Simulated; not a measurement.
Defect: Cs vacancy in CsCl (Pm-3m), charge state -1. The step: a nearby Cs atom hops onto the vacant site; the atom moves 3.72 Å along (-0.88, 0.00, 0.00) of the unit cell; the moving atom starts and ends with 4 Cl neighbours at about 3.57 Å. DFT values are from the program (plane-wave PAW, 420 eV unless said) in a cell of 54 host sites, spin-restricted, static, with no finite-size correction. The charge state is imposed; whether it is stable for some Fermi level was not computed. Forms of the defect that were not tried may lie lower. For the PBE band: the saddle point's order was not checked, and it lies on a symmetry element of the cell, where a band can be held.

| Level | Forward barrier (eV) | Cost of the band or of the saddle's single point |
|---|---|---|
| CHGNet universal potential (has no charge state), its own band | 0.28 | - |
| PBE, the Γ point alone, band relaxed | 0.30 | around 12 core-minutes (rough) |
| PBE, a 2×2×2 k-point mesh shifted by half a step, same geometries | 0.30 | very roughly 5 core-minutes |
| r2SCAN at 500 eV, the Γ point alone, same geometries | 0.36 | roughly 120 core-seconds |
| HSE06, Γ point alone, same geometries | 0.29 | very roughly 11 core-minutes |

The program is a first-principles code.
